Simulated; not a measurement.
A bare Pt wire along [110], 19 atoms a period, relaxed period 2.696 Å, atoms relaxed at each strain.

```json
[
 {"strain": "-0.015", "energy (meV a period)": "+79.7", "axial force (nN)": "-6.63"},
 {"strain": "+0.015", "energy (meV a period)": "+70.2", "axial force (nN)": "+5.24"}
]
```

The numbers are results of PBE (plane waves to 420 eV, PAW), not measurements. Mesh 1×1×22. No spin polarisation, so a magnetic state wasn't tested. One-dimensional cell, images about 11 Å apart. An idealised model, cut from the bulk lattice. Symmetry and one short period hold its shape; lower forms weren't sought. Values not marked SOC lack spin–orbit coupling. Buckling under compression is shut out by symmetry and the short period. Energies are free energies at a Fermi–Dirac width of 0.05 eV, from the unstrained cell.

Largest distance between nuclei across the axis 10.7 Å.

Work out the axial stiffness dF/dε in two ways, and what it means for a modulus.

From the forces: (+5.24 − (-6.63))/0.030 = 396 nN. From the energies: (E₊ + E₋)/(ε² c) = 0.1499 eV/(0.015² × 2.696 Å) = 247.1 eV/Å = 396 nN. The two agree to within 1 %. A modulus needs an area, which is a convention at this size: a disc as wide as the nuclei (10.7 Å) gives 440 GPa, one 2.5 Å wider 289 GPa.
